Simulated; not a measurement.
```
CELL_PARAMETERS angstrom
      8.38043     0.00000     0.00000
      0.00000     4.19022     0.00000
      0.00000     0.00000    35.76425
ATOMIC_POSITIONS crystal
  Cd 0.00000 0.00000 0.99924
  In 0.50000 0.00000 0.00454
  P  0.24480 0.00000 0.04134
  P  0.75520 0.00000 0.04134
  In 0.25248 0.50000 0.08322
  In 0.74752 0.50000 0.08322
  P  0.00000 0.50000 0.12451
  P  0.50000 0.50000 0.12568
  In 0.00000 0.00000 0.16652
  In 0.50000 0.00000 0.16739
  P  0.24886 0.00000 0.20881
  P  0.75114 0.00000 0.20881
  In 0.24900 0.50000 0.25069
  In 0.75100 0.50000 0.25069
  P  0.00000 0.50000 0.29288
  P  0.50000 0.50000 0.29220
  In 0.00000 0.00000 0.33484
  In 0.50000 0.00000 0.33402
  P  0.25185 0.00000 0.37626
  P  0.74815 0.00000 0.37626
  In 0.24278 0.50000 0.41813
  In 0.75722 0.50000 0.41813
  P  0.00000 0.50000 0.46038
  P  0.50000 0.50000 0.45973
  Cd 0.00000 0.00000 0.49850
  In 0.50000 0.00000 0.50042
  S  0.25520 0.00000 0.54350
  S  0.74480 0.00000 0.54350
  Cd 0.25467 0.50000 0.58500
  Cd 0.74533 0.50000 0.58500
  S  0.00000 0.50000 0.62516
  S  0.50000 0.50000 0.62769
  Cd 0.00000 0.00000 0.66683
  Cd 0.50000 0.00000 0.66898
  S  0.24709 0.00000 0.70929
  S  0.75291 0.00000 0.70929
  Cd 0.24716 0.50000 0.75076
  Cd 0.75284 0.50000 0.75076
  S  0.00000 0.50000 0.79307
  S  0.50000 0.50000 0.79121
  Cd 0.00000 0.00000 0.83471
  Cd 0.50000 0.00000 0.83255
  S  0.25390 0.00000 0.87501
  S  0.74610 0.00000 0.87501
  Cd 0.24826 0.50000 0.91649
  Cd 0.75174 0.50000 0.91649
  S  0.00000 0.50000 0.95650
  S  0.50000 0.50000 0.95970
```

All values below come from PBE (plane waves to 420 eV, PAW). Scalar-relativistic, without spin–orbit coupling; PBE gaps are too small against experiment. Its k-point mesh 3×6×1, Fermi–Dirac width 0.01 eV.

This cell holds two materials in layers. Name them, and give its gap.

A (001) superlattice of 6 double layers of InP and 6 of CdS (both in the zinc blende type), in-plane lattice that of CdS; at each interface one plane holds the two cations half and half, in a 2x1 pattern; the cell holds Cd12In12P12S12 (CdS held in this type, which need not be the stable form).
The strain of bulk InP held on this lattice, in plane and along the normal comes out as -0.56 %, then +0.56 % and the PBE gap of the superlattice over the mesh and listed points off it comes out as 0.07 eV.
